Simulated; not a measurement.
Start of a relaxation of Pd-slab on hBN (a run towards one local minimum of the spacing) (the planes next to the gap being B/N below and Pd above; layers strained to one cell):

```
CELL_PARAMETERS angstrom
      7.52646     0.00000     0.00000
     -3.76323     6.51810     0.00000
      0.00000     0.00000    27.83800
ATOMIC_POSITIONS crystal
  B  0.11111 0.22222 0.34126
  B  0.11111 0.55556 0.34126
  B  0.11111 0.88889 0.34126
  B  0.44444 0.22222 0.34126
  B  0.44444 0.55556 0.34126
  B  0.44444 0.88889 0.34126
  B  0.77778 0.22222 0.34126
  B  0.77778 0.55556 0.34126
  B  0.77778 0.88889 0.34126
  N  0.22222 0.11111 0.34126
  N  0.22222 0.44444 0.34126
  N  0.22222 0.77778 0.34126
  N  0.55556 0.11111 0.34126
  N  0.55556 0.44444 0.34126
  N  0.55556 0.77778 0.34126
  N  0.88889 0.11111 0.34126
  N  0.88889 0.44444 0.34126
  N  0.88889 0.77778 0.34126
  Pd 0.33333 0.66667 0.41670
  Pd 0.19048 0.95238 0.41670
  Pd 0.47619 0.38095 0.41670
  Pd 0.76190 0.80952 0.41670
  Pd 0.61905 0.09524 0.41670
  Pd 0.90476 0.52381 0.41670
  Pd 0.04762 0.23810 0.41670
  Pd 0.09524 0.47619 0.49737
  Pd 0.95238 0.76190 0.49737
  Pd 0.23810 0.19048 0.49737
  Pd 0.52381 0.61905 0.49737
  Pd 0.38095 0.90476 0.49737
  Pd 0.66667 0.33333 0.49737
  Pd 0.80952 0.04762 0.49737
  Pd 0.14286 0.71429 0.57805
  Pd 0.00000 0.00000 0.57805
  Pd 0.28571 0.42857 0.57805
  Pd 0.57143 0.85714 0.57805
  Pd 0.42857 0.14286 0.57805
  Pd 0.71429 0.57143 0.57805
  Pd 0.85714 0.28572 0.57805
  Pd 0.33333 0.66667 0.65873
  Pd 0.19048 0.95238 0.65873
  Pd 0.47619 0.38095 0.65873
  Pd 0.76190 0.80952 0.65873
  Pd 0.61905 0.09524 0.65873
  Pd 0.90476 0.52381 0.65873
  Pd 0.04762 0.23810 0.65873
```

All values below come from PBE+D3(BJ) (plane waves to 420 eV, PAW). Spin–orbit coupling is left out. Its k-point mesh 5×5×1, Fermi–Dirac width 0.05 eV. A dipole correction is on.

Held fixed: the whole cell; x and y of atoms 33, 34, 35, 36, 37, 38, 39, 40, 41, 42, 43, 44, 45, 46 are held; free forces relaxed under 0.02 eV/Å.

What does it relax into, and how much energy is released?

The energy falls by 2.711 eV, and the end has space group P3, which the start had and the run cannot lower; the largest move of an atom within the cell is 0.452 Å (N15).

```
CELL_PARAMETERS angstrom
      7.52646     0.00000     0.00000
     -3.76323     6.51810     0.00000
      0.00000     0.00000    27.83800
ATOMIC_POSITIONS crystal
  B  0.11116 0.22229 0.32654
  B  0.11153 0.55589 0.32638
  B  0.11113 0.88884 0.32654
  B  0.44404 0.22190 0.32784
  B  0.44411 0.55564 0.32638
  B  0.44436 0.88847 0.32638
  B  0.77810 0.22215 0.32784
  B  0.77785 0.55596 0.32784
  B  0.77771 0.88887 0.32654
  N  0.22222 0.11104 0.32583
  N  0.22212 0.44451 0.32503
  N  0.22239 0.77788 0.32503
  N  0.55570 0.11096 0.32734
  N  0.55526 0.44430 0.32734
  N  0.55549 0.77761 0.32503
  N  0.88896 0.11118 0.32583
  N  0.88904 0.44474 0.32734
  N  0.88882 0.77778 0.32583
  Pd 0.33333 0.66667 0.43022
  Pd 0.18955 0.95196 0.42972
  Pd 0.47593 0.38081 0.42897
  Pd 0.76241 0.81045 0.42972
  Pd 0.61919 0.09513 0.42897
  Pd 0.90487 0.52407 0.42897
  Pd 0.04804 0.23759 0.42972
  Pd 0.09460 0.47609 0.50866
  Pd 0.95293 0.76110 0.50850
  Pd 0.23890 0.19184 0.50850
  Pd 0.52391 0.61851 0.50866
  Pd 0.38149 0.90540 0.50866
  Pd 0.66667 0.33333 0.50838
  Pd 0.80816 0.04707 0.50850
  Pd 0.14286 0.71429 0.58597
  Pd 0.00000 0.00000 0.58567
  Pd 0.28571 0.42857 0.58597
  Pd 0.57143 0.85714 0.58597
  Pd 0.42857 0.14286 0.58583
  Pd 0.71429 0.57143 0.58583
  Pd 0.85714 0.28571 0.58583
  Pd 0.33333 0.66667 0.66497
  Pd 0.19048 0.95238 0.66491
  Pd 0.47619 0.38095 0.66495
  Pd 0.76190 0.80952 0.66491
  Pd 0.61905 0.09524 0.66495
  Pd 0.90476 0.52381 0.66495
  Pd 0.04762 0.23810 0.66491
```
